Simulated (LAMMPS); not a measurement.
Melts of Cu, made by melting an fcc crystal, cooled to 300 K at several rates.

Method: classical MD, pair style eam/alloy, file AlCu.eam.alloy (LAMMPS).

```tsv
cooling rate (K/s)	state	density	coordination number	rough cost
3e+12	crystallised	8.72 g/cm³ (one sample)	13.8 (counted to 3.46 Å)	19 core-minutes
1e+13	partly crystallised	8.57 g/cm³ (one sample)	13.0 (counted to 3.34 Å)	14 core-minutes
1e+14	partly crystallised	8.55 g/cm³ (one sample)	12.8 (counted to 3.30 Å)	2.8 core-minutes
```

Costs are rough and include melting and analysis.

Caution: the crystallised sample is bcc-like, with about 14 neighbours per atom, and not copper's stable fcc, which has 12. With this potential it lies higher in energy than the fcc starting crystal, so it is a metastable product of the fast quench.
